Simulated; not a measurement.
A 72-atom cell of O on the N site in epsilon TaN, charge 0, off equilibrium (a step of a relaxation). Computed with PBE, PAW (plane waves to 420 eV). 4×4×4 Γ-centred k-points, no spin polarisation. The relaxation began from host sites. No random moves were made, so the site's symmetry is held.

```
72
Lattice="10.455 0.000 0.000 -5.227 9.054 0.000 0.000 0.000 8.764" Properties=species:S:1:pos:R:3 pbc="T T T"
Ta     0.000     0.000     0.000
Ta     0.000     3.018     1.461
Ta     2.614     1.509     1.461
O     -1.026     1.776     0.000
N      2.051     0.000     0.000
N      1.588     2.751     0.000
Ta     0.000     0.000     2.921
Ta     0.000     3.018     4.382
Ta     2.614     1.509     4.382
N     -1.026     1.776     2.921
N      2.051     0.000     2.921
N      1.588     2.751     2.921
Ta     0.000     0.000     5.843
Ta     0.000     3.018     7.303
Ta     2.614     1.509     7.303
N     -1.026     1.776     5.843
N      2.051     0.000     5.843
N      1.588     2.751     5.843
Ta    -2.614     4.527     0.000
Ta    -2.614     7.545     1.461
Ta     0.000     6.036     1.461
N     -3.639     6.303     0.000
N     -0.562     4.527     0.000
N     -1.026     7.277     0.000
Ta    -2.614     4.527     2.921
Ta    -2.614     7.545     4.382
Ta     0.000     6.036     4.382
N     -3.639     6.303     2.921
N     -0.562     4.527     2.921
N     -1.026     7.277     2.921
Ta    -2.614     4.527     5.843
Ta    -2.614     7.545     7.303
Ta     0.000     6.036     7.303
N     -3.639     6.303     5.843
N     -0.562     4.527     5.843
N     -1.026     7.277     5.843
Ta     5.227     0.000     0.000
Ta     5.227     3.018     1.461
Ta     7.841     1.509     1.461
N      4.202     1.776     0.000
N      7.279     0.000     0.000
N      6.815     2.751     0.000
Ta     5.227     0.000     2.921
Ta     5.227     3.018     4.382
Ta     7.841     1.509     4.382
N      4.202     1.776     2.921
N      7.279     0.000     2.921
N      6.815     2.751     2.921
Ta     5.227     0.000     5.843
Ta     5.227     3.018     7.303
Ta     7.841     1.509     7.303
N      4.202     1.776     5.843
N      7.279     0.000     5.843
N      6.815     2.751     5.843
Ta     2.614     4.527     0.000
Ta     2.614     7.545     1.461
Ta     5.227     6.036     1.461
N      1.588     6.303     0.000
N      4.665     4.527     0.000
N      4.202     7.277     0.000
Ta     2.614     4.527     2.921
Ta     2.614     7.545     4.382
Ta     5.227     6.036     4.382
N      1.588     6.303     2.921
N      4.665     4.527     2.921
N      4.202     7.277     2.921
Ta     2.614     4.527     5.843
Ta     2.614     7.545     7.303
Ta     5.227     6.036     7.303
N      1.588     6.303     5.843
N      4.665     4.527     5.843
N      4.202     7.277     5.843
```

Question: Which atoms (counted from 1) feel the largest forces, and how much energy is released by the end of this relaxation?

Answer: 
```tsv
atom	Fx	Fy	Fz	size (eV/Å)
Ta51	-0.84	-0.11	-0.88	1.22
Ta39	-0.84	-0.11	0.88	1.22
Ta2	0.51	0.67	0.88	1.22
Ta14	0.51	0.67	-0.88	1.22
Ta1	0.41	-0.71	0.00	0.82
```
Relaxation lowers the energy by 0.13 eV.
